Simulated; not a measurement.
The structure below was relaxed with PBE-D3(BJ)/PAW, spin-orbit coupling left out, at P = 45 GPa.

```
CELL_PARAMETERS angstrom
      2.44958     0.00000     0.00000
     -1.22479     2.12140     0.00000
      0.00000     0.00000     4.80389
ATOMIC_POSITIONS crystal
  B  0.33333 0.66667 0.25000
  B  0.66667 0.33333 0.75000
  N  0.33333 0.66667 0.75000
  N  0.66667 0.33333 0.25000
```

Q: Find the space group and the Wyckoff positions.

A: Space group P6₃/mmc (No. 194); a = 2.4496 Å, b = 2.4496 Å, c = 4.8039 Å, α = 90.00°, β = 90.00°, γ = 120.00°

```json
[
 {"atom": "B", "site": "2c", "symmetry": "-6m2", "x": "0.3333", "y": "0.6667", "z": "0.2500"},
 {"atom": "N", "site": "2d", "symmetry": "-6m2", "x": "0.6667", "y": "0.3333", "z": "0.2500"}
]
```

Each relaxation kept the symmetry of its starting cell; stability was not tested. The cell may lie outside the range where this phase exists.
